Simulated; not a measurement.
Here is the system:

```xyz
6
Lattice="3.2397 0.0000 0.0000 -1.6198 2.8397 0.0000 0.0000 0.0000 12.7862" Properties=species:S:1:pos:R:3 pbc="T T T"
W      1.6198     0.9479     9.5897
W      0.0000     1.8918     3.1966
Se     1.6198     0.9405     4.8878
Se     0.0000     1.8993    11.2809
Se     0.0000     1.8993     7.8984
Se     1.6198     0.9405     1.5053
```

No spin polarisation.

Computed with an electronic-structure code, PBE-D3(BJ), PAW, cutoff 420 eV, without spin-orbit coupling. Γ-centred 12×12×3 mesh, Fermi–Dirac width 0.05 eV.

Problem. What is the computed pressure (mean of the normal stresses, compression positive)?

Solution. 1.05 GPa.

Problem. What electron mass does the calculation give?

Solution. 0.45 mₑ along x, 0.50 mₑ along y, 0.41 mₑ along z (off the special points).

Spin-orbit coupling, missing from the scalar runs, can matter with W. The levels and masses belong to the bands next to the band gap. The cells carry an imposed strain or load. Masses are band curvatures over ±0.01 Å⁻¹ around the edge. Whether these cells are dynamically stable was not tested. The cell was made from WSe$_{2}$ (space group P6_3/mmc, No. 194; layered, stacked along the Cartesian z axis) by this change: uniaxial strain ε_xx = −1.20 %.
